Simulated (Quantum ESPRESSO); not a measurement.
A self-consistent single point of FeO (P1, 2 atoms in the cell) with Quantum ESPRESSO.

Level of theory: Wu-Cohen GGA, GBRV 1.5 ultrasoft (PBE) pseudopotentials (plane waves; Quantum ESPRESSO 7.5).

```yaml
crystal:
  lattice:
    - [2.63075, -1.51670, 0.00000]
    - [2.63075, 1.51670, 0.00000]
    - [-1.73987, 0.00000, 2.51748]
  atoms:
    - { symbol: Fe, position: [0.00948, 0.99076, 0.00714], spin: 4.0 }
    - { symbol: O, position: [0.49052, 0.50924, 0.49286] }
```
(The spins are starting values, not results.)

Reference input (self-consistent single point, DFT, PBEsol, plane waves, GBRV 1.5 ultrasoft (PBESOL) pseudopotentials): ecutwfc = 50 Ry; ecutrho = 400 Ry; occupations = smearing; smearing = fd; degauss = 0.0073499 Ry; nspin = 2; potentials = {Fe: fe_pbesol_v1.5.uspp.F.UPF, O: o_pbesol_v1.2.uspp.F.UPF}; K_POINTS = automatic 7 7 7 0 0 0; conv_thr = 1e-10 Ry; mixing_beta = 0.3. This run's input differs from it in these lines:

```diff
@@ -20,2 +20,3 @@
  starting_magnetization(1) = 0.250,
+ input_dft = 'wc',
 /
@@ -26,4 +27,4 @@
 ATOMIC_SPECIES
-Fe    55.8450  fe_pbesol_v1.5.uspp.F.UPF
-O     15.9990  o_pbesol_v1.2.uspp.F.UPF
+Fe    55.8450  fe_pbe_v1.5.uspp.F.UPF
+O     15.9990  o_pbe_v1.2.uspp.F.UPF
 CELL_PARAMETERS angstrom
```

Output, abridged:

```
     Self-consistent Calculation

     iteration #  1     ecut=    50.00 Ry     beta= 0.30

---- Real-time Memory Report at c_bands before calling an iterative solver
           125 MiB given to the printing process from OS
            92 MiB allocation reported by mallinfo(arena+hblkhd)
------------------

     total energy              =    -282.30795068 Ry
     estimated scf accuracy    <       0.61365893 Ry

     total magnetization       =     4.09 Bohr mag/cell
     absolute magnetization    =     4.09 Bohr mag/cell

     iteration #  2     ecut=    50.00 Ry     beta= 0.30

   [... lines left out ...]
     estimated scf accuracy    <          5.3E-10 Ry

     total magnetization       =     4.00 Bohr mag/cell
     absolute magnetization    =     4.01 Bohr mag/cell

     iteration # 13     ecut=    50.00 Ry     beta= 0.30

---- Real-time Memory Report at c_bands before calling an iterative solver
           208 MiB given to the printing process from OS
           128 MiB allocation reported by mallinfo(arena+hblkhd)
------------------

     Magnetic moment per site  (integrated on atomic sphere of radius R)
     atom   1 (R=0.283)  charge= 13.3810  magn=  3.4093
     atom   2 (R=0.283)  charge=  5.6507  magn=  0.3155
     End of self-consistent calculation

     the Fermi energy is    14.2768 ev

!    total energy              =    -282.44638011 Ry
     estimated scf accuracy    <          3.0E-11 Ry
     smearing contrib. (-TS)   =      -0.00313526 Ry
     internal energy E=F+TS    =    -282.44324485 Ry

     total magnetization       =     4.00 Bohr mag/cell
     absolute magnetization    =     4.01 Bohr mag/cell

     convergence has been achieved in  13 iterations

     Forces acting on atoms (cartesian axes, Ry/au):

     atom    1 type  1   force =     0.00237379    0.00549143   -0.00369424
     atom    2 type  2   force =    -0.00237379   -0.00549143    0.00369424

     Total force =     0.009944     Total SCF correction =     0.000007

          total   stress  (Ry/bohr**3)                   (kbar)     P=      -77.35
  -0.00052286   0.00002753  -0.00004167          -76.92        4.05       -6.13
   0.00002753  -0.00047880  -0.00003825            4.05      -70.43       -5.63
  -0.00004167  -0.00003825  -0.00057583           -6.13       -5.63      -84.71

   JOB DONE.
```

The run converged in 13 iterations. Against the reference run the pressure goes from -8.59 to -7.74 GPa, the largest force goes from 0.174 to 0.181 eV/Å and the size of the net moment stays at 2.00 μB/atom.

The starting cell comes from a database of published, mostly measured structures (it also holds non-ambient and calculated ones), without a prior relaxation at this level. Its atoms were displaced at random from the sites of space group no. 12. With one Fe atom in the cell the order is ferromagnetic; the antiferromagnetic ground state of FeO needs a larger cell and was not run. With a pressure of about -8 GPa the cell is away from its equilibrium volume at this level.

Cost on one core of a shared machine: roughly 80 s.
